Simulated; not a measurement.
Band structure of CuAu (P1, 2 atoms in the cell).

```
CuAu
1.0
    2.85070     0.00000     0.00000
    0.00000     2.85070     0.00000
    0.00000     0.00000     3.58161
Cu Au
1 1
Direct
  0.49451   0.49531   0.50347
  0.00549   0.00469   0.99653
```

Computed with PBE, PAW files (plane waves).

Settings: basis.ecutwfc = 420 eV; kpoints.mp_grid.grid = 9 9 7; hamiltonian.xc = pbe; hamiltonian.pseudopotentials = {kind: paw} (the program's default PAW files); scf.occupations.method = fermi_dirac; scf.occupations.width = 0.1 eV; kpoints.band_path.npoints = 8.

The starting cell comes from a database of computed structures (which also holds hypothetical and non-ambient phases and stackings), without a prior relaxation at this level. Its atoms were displaced at random from the sites of space group no. 123. Spin-orbit coupling is off. Spin polarisation is off.

Levels in eV from the Fermi level, bands 16 to 22:
| point | 16 | 17 | 18 | 19 | 20 | 21 | 22 |
|---|---|---|---|---|---|---|---|
| Γ | -2.11 | -1.71 | -1.50 | -1.49 | 2.67 | 8.75 | 9.44 |
| X | -2.99 | -2.46 | -2.24 | -1.01 | -0.42 | 9.87 | 9.93 |
| M | -1.72 | -1.35 | -1.35 | 0.36 | 0.37 | 4.70 | 6.52 |
| Z | -2.91 | -2.39 | -2.38 | -2.27 | -2.05 | 13.95 | 14.27 |
| R | -1.80 | -1.57 | -1.52 | -1.08 | -1.08 | 2.59 | 4.45 |
| A | -2.14 | -1.85 | -1.71 | 5.09 | 5.44 | 5.46 | 5.81 |

Bands cross the Fermi level along this path, so the cell is metallic at this level.

Keys are those of the program.
